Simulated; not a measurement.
## Defect calculation: C_N in metastable rock-salt TaN

Computed with PBE, PAW (plane waves to 420 eV). Set-up: 64-site cell; 4×4×4 shifted k-points; start: the N site; no spin–orbit coupling; energies good to tenths of an eV; the relaxation kept the symmetry of the starting site.

Neighbours after relaxation, in Å: of the C atom: Ta 2.17, Ta 2.17, Ta 2.17, Ta 2.17, Ta 2.17, Ta 2.17.

```
charge         moment (μB)  point group  largest move off a lattice site (Å)
------  ------------------  -----------  -----------------------------------
0       not spin-polarised           Oh                                 0.04
```

Point groups are those of the whole cell at tolerances of 0.03 and 0.1 Å ("near" where only the looser one holds); none is given for unsettled states.

All states together cost roughly 3 core-minutes.
